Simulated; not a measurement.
A structure of Bi2(Te,Se)3 alloy cell Bi4Se3Te3 (tetradymite start) off equilibrium:

```xyz
20
Lattice="8.6100 0.0000 0.0000 -4.3050 7.4565 0.0000 0.0000 -2.4855 9.9167" Properties=species:S:1:pos:R:3 pbc="T T T"
Bi     0.0000     2.4855     1.9833
Bi    -2.1525     6.2137     1.9833
Bi     4.3050     2.4855     1.9833
Bi     2.1525     6.2137     1.9833
Bi     0.0000     2.4855     7.9333
Bi     2.1525    -1.2428     7.9333
Bi     4.3050     2.4855     7.9333
Bi     6.4575    -1.2428     7.9333
Te     4.3050     4.9710     9.9167
Se     6.4575     3.7282     0.0000
Te     4.3050     0.0000     0.0000
Se     2.1525     3.7282     0.0000
Te     0.0000     0.0000     6.2773
Se    -2.1525     3.7282     6.2773
Se     4.3050     0.0000     6.2773
Te     2.1525     3.7282     6.2773
Se     0.0000     4.9710     3.6394
Se     2.1525     1.2427     3.6394
Te     4.3050     4.9710     3.6394
Te     6.4575     1.2427     3.6394
```

All values below come from PBE+D3(BJ) (plane waves to 420 eV, PAW). Spin–orbit coupling is left out. Its k-point mesh 3×3×3, Fermi–Dirac width 0.01 eV.

Question: What forces act on the atoms (eV/Å, in the order given), and what is the pressure?

Answer: 
```
atom      Fx      Fy      Fz
----  ------  ------  ------
Bi1    0.450   0.678   0.116
Bi2    0.592  -0.069   0.285
Bi3   -0.450  -0.014  -0.399
Bi4   -0.591  -0.585  -0.047
Bi5   -0.450   0.014   0.399
Bi6    0.592   0.069  -0.285
Bi7    0.450  -0.678  -0.116
Bi8   -0.591   0.585   0.047
Te9    0.031   0.000   0.000
Se10   0.001   0.010   0.264
Te11  -0.024   0.000   0.000
Se12   0.001  -0.010  -0.264
Te13   0.072   0.008  -0.651
Se14  -0.027   0.024   0.678
Se15  -0.030   0.020   0.594
Te16  -0.020  -0.042  -0.608
Se17  -0.030  -0.020  -0.594
Se18  -0.027  -0.024  -0.678
Te19   0.072  -0.008   0.651
Te20  -0.020   0.042   0.608
```

Pressure: -0.94 GPa.
